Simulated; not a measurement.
Start of a relaxation of (CdS)7/(CdSe)7 zinc blende (110) superlattice on CdS (CdS and CdSe held in this type, which need not be the stable form):

```
CELL_PARAMETERS angstrom
      4.19022     0.00000     0.00000
      0.00000     5.92528     0.00000
      0.00000     0.00000    30.46478
ATOMIC_POSITIONS crystal
  Cd 0.00000 0.00000 0.00000
  S  0.50000 0.25000 0.00000
  Cd 0.50000 0.50000 0.06877
  S  0.00000 0.75000 0.06877
  Cd 0.00000 0.00000 0.13754
  S  0.50000 0.25000 0.13754
  Cd 0.50000 0.50000 0.20631
  S  0.00000 0.75000 0.20631
  Cd 0.00000 0.00000 0.27509
  S  0.50000 0.25000 0.27509
  Cd 0.50000 0.50000 0.34386
  S  0.00000 0.75000 0.34386
  Cd 0.00000 0.00000 0.41263
  S  0.50000 0.25000 0.41263
  Cd 0.50000 0.50000 0.48406
  Se 0.00000 0.75000 0.48406
  Cd 0.00000 0.00000 0.55814
  Se 0.50000 0.25000 0.55814
  Cd 0.50000 0.50000 0.63223
  Se 0.00000 0.75000 0.63223
  Cd 0.00000 0.00000 0.70631
  Se 0.50000 0.25000 0.70631
  Cd 0.50000 0.50000 0.78040
  Se 0.00000 0.75000 0.78040
  Cd 0.00000 0.00000 0.85449
  Se 0.50000 0.25000 0.85449
  Cd 0.50000 0.50000 0.92857
  Se 0.00000 0.75000 0.92857
```

Computed with PBE (plane waves to 420 eV, PAW). Spin–orbit coupling is left out. Its k-point mesh 6×4×1, Fermi–Dirac width 0.01 eV.

Held fixed: cell quantities a, b, angles; free forces relaxed under 0.02 eV/Å.

Question: What does it relax into, and how much energy is released?

Answer: The energy falls by 0.247 eV, and the end has space group Pmm2, which the start had and the run cannot lower.

```
CELL_PARAMETERS angstrom
      4.19022     0.00000     0.00000
      0.00000     5.92528     0.00000
      0.00000     0.00000    30.68344
ATOMIC_POSITIONS crystal
  Cd 0.00000 0.00581 0.00221
  S  0.50000 0.25341 0.00133
  Cd 0.50000 0.50419 0.06948
  S  0.00000 0.75344 0.06989
  Cd 0.00000 0.00352 0.13811
  S  0.50000 0.25381 0.13786
  Cd 0.50000 0.50318 0.20631
  S  0.00000 0.75317 0.20631
  Cd 0.00000 0.00352 0.27452
  S  0.50000 0.25381 0.27476
  Cd 0.50000 0.50419 0.34315
  S  0.00000 0.75344 0.34274
  Cd 0.00000 0.00581 0.41042
  S  0.50000 0.25341 0.41130
  Cd 0.50000 0.48490 0.48170
  Se 0.00000 0.75679 0.48262
  Cd 0.00000 0.98556 0.55729
  Se 0.50000 0.25652 0.55676
  Cd 0.50000 0.48593 0.63155
  Se 0.00000 0.75621 0.63184
  Cd 0.00000 0.98648 0.70631
  Se 0.50000 0.25700 0.70631
  Cd 0.50000 0.48593 0.78108
  Se 0.00000 0.75621 0.78079
  Cd 0.00000 0.98556 0.85534
  Se 0.50000 0.25652 0.85587
  Cd 0.50000 0.48490 0.93093
  Se 0.00000 0.75679 0.93000
```
